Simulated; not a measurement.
Start from MoS2 (space group P6_3/mmc, No. 194; a = 3.1090 Å, c = 11.7090 Å; layered, stacked along the Cartesian z axis). Axes: x lies along a and z along c of the hexagonal cell.

All numbers come from PBEsol-D3(BJ) (plane waves to 420 eV, PAW, no spin-orbit coupling).

Strains are applied to the cell and any free atomic positions relax.

One change was made to it. Results:

```
quantity                base    after
-------------------  -------  -------
band gap             0.52 eV  0.44 eV
smallest direct gap  1.79 eV  1.78 eV
```

Problem. Which of these changes matches the shifts?
A) uniaxial strain ε_zz = −0.60 %
B) uniaxial strain ε_zz = −3.00 %
C) uniaxial strain ε_zz = −1.80 %
D) uniaxial strain ε_zz = −1.20 %
E) uniaxial strain ε_zz = −2.40 %

Solution. D, uniaxial strain ε_zz = −1.20 %. For comparison, the band gap in the other runs: uniaxial strain ε_zz = −0.60 % gives 0.48 eV; uniaxial strain ε_zz = −3.00 % gives 0.32 eV; uniaxial strain ε_zz = −1.80 % gives 0.40 eV; uniaxial strain ε_zz = −2.40 % gives 0.36 eV.

No phonon test of stability was made.

The program is an electronic-structure code.
